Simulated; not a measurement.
Consider HgS in the zinc blende structure (space group F-43m, No. 216; a = 5.992 Å).

Structures relaxed with DFT with PBE, PAW potentials and a 420 eV plane-wave cutoff, without spin-orbit coupling, earlier PAW set.

Base:

Simulated powder pattern, Co Kα, λ = 1.79026 Å (kinematic, ideal powder, no thermal factors, no anomalous dispersion; the 14 strongest lines at most, above 2 %, up to 2θ = 90°):

| 2θ (°) | I/Imax (%) | hkl |
|---|---|---|
| 29.99 | 100 | (111) |
| 34.77 | 35 | (200) |
| 49.99 | 50 | (220) |
| 59.41 | 47 | (311) |
| 62.33 | 9.7 | (222) |
| 73.40 | 8.5 | (400) |
| 81.27 | 21 | (331) |
| 83.85 | 14 | (420) |

The change: full substitution S → Ir; the structure is relaxed again.

After the change:

Simulated powder pattern, Co Kα, λ = 1.79026 Å (kinematic, ideal powder, no thermal factors, no anomalous dispersion; the 14 strongest lines at most, above 2 %, up to 2θ = 90°):

| 2θ (°) | d (Å) | I/Imax (%) | hkl |
|---|---|---|---|
| 29.65 | 3.499 | 100 | (111) |
| 49.39 | 2.142 | 78 | (220) |
| 58.67 | 1.827 | 48 | (311) |
| 72.44 | 1.515 | 13 | (400) |
| 80.17 | 1.390 | 21 | (331) |

The indices refer to each structure's own conventional cell; one index is shown for lines that coincide.

No phonon test of stability was made. As relaxed here, HgIr is a hypothetical phase, not in the database extracts checked. All final runs are without spin polarisation. An odd electron count without spin: HgIr. HgIr has a high density of states at the Fermi level and may be magnetic at this level.
